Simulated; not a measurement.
Related cells compared by their work function (top / bottom face where they differ).

Cell A: a slab of Y (hcp, P6₃/mmc) cut along (0001), 40 atoms, hexagonal cell of 10.96 Å (104.0 Å²), symmetry P3 within 0.02 Å, 12.3 Å thick under 15 Å of vacuum, in-plane vectors held at the crystal's; planes from bottom to top: Y9 × 4 | Sn | H3; added, foreign or displaced atoms, above the top plane: SnH3 bound through Sn to 1 Y at 3.17 Å; spin state with PBE: run without spin, k-point mesh 4×4×1.
```yaml
crystal:
  lattice:
    - [10.95749, 0.00000, 0.00000]
    - [5.47874, 9.48946, 0.00000]
    - [0.00000, 0.00000, 27.49213]
  atoms:
    - { symbol: Y, position: [0.88899, 0.22203, 0.28635] }
    - { symbol: Y, position: [0.22214, 0.22228, 0.28641] }
    - { symbol: Y, position: [0.55558, 0.22214, 0.28641] }
    - { symbol: Y, position: [0.88856, 0.55570, 0.28644] }
    - { symbol: Y, position: [0.22228, 0.55558, 0.28641] }
    - { symbol: Y, position: [0.55570, 0.55574, 0.28644] }
    - { symbol: Y, position: [0.88898, 0.88899, 0.28635] }
    - { symbol: Y, position: [0.22203, 0.88898, 0.28635] }
    - { symbol: Y, position: [0.55574, 0.88856, 0.28644] }
    - { symbol: Y, position: [0.00000, 0.00000, 0.38769] }
    - { symbol: Y, position: [0.33349, 0.99961, 0.38699] }
    - { symbol: Y, position: [0.66702, 0.99947, 0.38711] }
    - { symbol: Y, position: [0.99947, 0.33351, 0.38711] }
    - { symbol: Y, position: [0.33333, 0.33333, 0.38712] }
    - { symbol: Y, position: [0.66690, 0.33349, 0.38699] }
    - { symbol: Y, position: [0.99961, 0.66690, 0.38699] }
    - { symbol: Y, position: [0.33351, 0.66702, 0.38711] }
    - { symbol: Y, position: [0.66667, 0.66667, 0.38770] }
    - { symbol: Y, position: [0.88764, 0.22354, 0.49288] }
    - { symbol: Y, position: [0.22005, 0.21976, 0.49139] }
    - { symbol: Y, position: [0.56020, 0.22005, 0.49139] }
    - { symbol: Y, position: [0.89072, 0.55504, 0.49319] }
    - { symbol: Y, position: [0.21976, 0.56020, 0.49139] }
    - { symbol: Y, position: [0.55504, 0.55424, 0.49319] }
    - { symbol: Y, position: [0.88882, 0.88764, 0.49288] }
    - { symbol: Y, position: [0.22354, 0.88882, 0.49288] }
    - { symbol: Y, position: [0.55424, 0.89072, 0.49319] }
    - { symbol: Y, position: [0.00000, 0.00000, 0.59334] }
    - { symbol: Y, position: [0.33212, 0.00229, 0.59476] }
    - { symbol: Y, position: [0.66737, 0.00031, 0.59344] }
    - { symbol: Y, position: [0.00031, 0.33232, 0.59344] }
    - { symbol: Y, position: [0.33333, 0.33333, 0.58903] }
    - { symbol: Y, position: [0.66559, 0.33212, 0.59476] }
    - { symbol: Y, position: [0.00229, 0.66559, 0.59476] }
    - { symbol: Y, position: [0.33232, 0.66737, 0.59344] }
    - { symbol: Y, position: [0.66667, 0.66667, 0.59329] }
    - { symbol: Sn, position: [0.33333, 0.33333, 0.70432] }
    - { symbol: H, position: [0.47541, 0.33233, 0.73407] }
    - { symbol: H, position: [0.19226, 0.47541, 0.73407] }
    - { symbol: H, position: [0.33233, 0.19226, 0.73407] }
```

Cell B: a slab of Y (hcp, P6₃/mmc) cut along (0001), 40 atoms, hexagonal cell of 10.96 Å (104.0 Å²), symmetry P3m1 within 0.02 Å, 11.8 Å thick under 15 Å of vacuum, in-plane vectors held at the crystal's; planes from bottom to top: Y9 × 4 | Sn | H3; added, foreign or displaced atoms, above the top plane: SnH3 bound through Sn to 3 Y at 3.30 Å; spin state with PBE: run without spin, k-point mesh 4×4×1.
```
CELL_PARAMETERS angstrom
     10.95749     0.00000     0.00000
      5.47874     9.48946     0.00000
      0.00000     0.00000    27.20171
ATOMIC_POSITIONS crystal
  Y  0.88911 0.22211 0.29009
  Y  0.22211 0.22211 0.29009
  Y  0.55559 0.22215 0.29019
  Y  0.88902 0.55530 0.29020
  Y  0.22215 0.55559 0.29019
  Y  0.55559 0.55559 0.29019
  Y  0.88902 0.88902 0.29020
  Y  0.22211 0.88911 0.29009
  Y  0.55530 0.88902 0.29020
  Y  0.00011 0.00011 0.39220
  Y  0.33312 0.00011 0.39220
  Y  0.66663 0.00007 0.39200
  Y  0.00011 0.33312 0.39220
  Y  0.33319 0.33319 0.39195
  Y  0.66696 0.33319 0.39195
  Y  0.00007 0.66663 0.39200
  Y  0.33319 0.66696 0.39195
  Y  0.66663 0.66663 0.39200
  Y  0.88861 0.22238 0.49870
  Y  0.22238 0.22235 0.49870
  Y  0.55559 0.22215 0.49827
  Y  0.88892 0.55552 0.49832
  Y  0.22215 0.55559 0.49827
  Y  0.55559 0.55559 0.49827
  Y  0.88890 0.88892 0.49832
  Y  0.22235 0.88861 0.49870
  Y  0.55552 0.88890 0.49832
  Y  0.00006 0.00010 0.60055
  Y  0.33317 0.00006 0.60055
  Y  0.66698 0.99938 0.59957
  Y  0.00010 0.33317 0.60055
  Y  0.33524 0.33516 0.60153
  Y  0.66293 0.33524 0.60153
  Y  0.99938 0.66697 0.59957
  Y  0.33516 0.66293 0.60153
  Y  0.66697 0.66698 0.59957
  Sn 0.44444 0.44444 0.69607
  H  0.61155 0.36071 0.72407
  H  0.36107 0.61155 0.72407
  H  0.36071 0.36107 0.72407
```

Computed with an electronic-structure code (plane waves, PAW), the program's default PAW set, cutoff 420 eV, 500 eV for r2SCAN. The structures are at rest with PBE, within the held lattices; other levels are single points on them. Neutral cells; Fermi-Dirac smearing of at most 0.10 eV in the solids, energies taken to zero width. The lattices are those relaxed with PBE, so at other levels the solids can be strained, which adds to the spread. Larger cells are relaxed on a coarser mesh till forces fall under 0.03 eV/Å, which some starts already meet. The structures are the rest points that the relaxations reached, not proven lowest. The runs are scalar-relativistic, without spin-orbit coupling. Values are for these cell sizes. A dispersion term ran beside these levels; it doesn't touch the electrons. Vacuum level less Fermi level; the slabs are metallic.

What does PBE give for the work function (top / bottom face where they differ) of each cell (eV)?


| system | PBE |
|---|---|
| A | 4.14 / 3.35 |
| B | 3.74 / 3.35 |

With PBE the top face's value of A exceeds that of B by 0.4 eV.

How do the other levels compare?


```csv
system,r2SCAN
A,4.13 / 3.39
B,3.73 / 3.39
```

With r2SCAN the top face's value of A exceeds that of B by 0.4 eV.

The program is an electronic-structure code.
